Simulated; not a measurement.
Starting structure for a constructed model of the (0001) surface of hcp Co, ferromagnetic, a pseudomorphic layer of Re in the host's stacking (bottom of the slab: a bare face, its two planes held).

```xyz
7
Lattice="2.4929 0.0000 0.0000 -1.2465 2.1589 0.0000 0.0000 0.0000 29.0000" Properties=species:S:1:pos:R:3 pbc="T T T"
Co     1.2465     0.7196     8.2062
Co     0.0000     1.4393    10.2225
Co     1.2465     0.7196    12.2388
Co     0.0000     1.4393    14.2551
Co     1.2465     0.7196    16.2714
Co     0.0000     1.4393    18.2877
Re     1.2465     0.7196    20.7938
```

Method: PBE (plane waves to 420 eV, PAW).

Slab: 7 atoms, 12.6 Å thick at the start with caps and adatoms (thin: gaps and levels are the slab's own); k 17x17x1, smearing 0.1 eV, dipole-corrected; 2 atoms held, the rest relaxed; symmetry of the start imposed; spin-polarised, no spin-orbit, no U. Held atoms (counted from 1): 1, 2.

Question: Which atoms move most when this structure relaxes, how far, and what energy is gained?

Answer: the energy falls by 0.27 eV. In PBE it is, or lies within 0.01 eV a 1x1 cell of, the lowest of the 2 structures of its composition computed so far; subsurface sites and larger cells were not tried. Moves over a fifth of the largest (Å, atoms counted from 1):

| atom | Δx | Δy | Δz |
|---|---|---|---|
| Re7 | 0.00 | 0.00 | -0.36 |

Path of the relaxation:

| step | E − E_final (eV) | largest force component (eV/Å) |
|---|---|---|
| 1 | 0.269 | 1.171 |
| 2 | 0.036 | 0.539 |
| 3 | 0.005 | 0.241 |
| 4 | 0.000 | 0.052 |
| 5 | 0.000 | 0.001 |
